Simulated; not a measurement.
System: CdI2 (P3m1, No. 156, 9 atoms in the cell; start mp-570437; a measured phase of this formula has another space group). Method: LDA (PAW).

Run with plane-wave cutoff 500 eV, 12×12×2 k mesh (along the axes of the cell as run), gaussian smearing 0.02 eV, scalar-relativistic PAW data made under PBE.

Cell (relaxed at this level):

```
CdI2
1.0
    4.16393     0.00000     0.00000
   -2.08197     3.60607     0.00000
    0.00000     0.00000    19.97061
Cd I
3 6
Direct
  0.00000   0.00000   0.08329
  0.33333   0.66667   0.41676
  0.33333   0.66667   0.74990
  0.00000   0.00000   0.66527
  0.66667   0.33333   0.83460
  0.66667   0.33333   0.16798
  0.00000   0.00000   0.33211
  0.33333   0.66667   0.99866
  0.66667   0.33333   0.50144
```

### Question
Give the computed band gap.

### Answer

- band gap: 2.07 eV (on the SCF k mesh)

Note: the relaxation could not lower the start's symmetry, so the cell can be a saddle point above a distorted one.

Spin–orbit coupling is not included; with these elements it can move the gap by several tenths of an eV or more.

The computed numbers hold no vibrational or temperature effects.

A start named mp-… is a Materials Project structure, which need not be a measured phase.
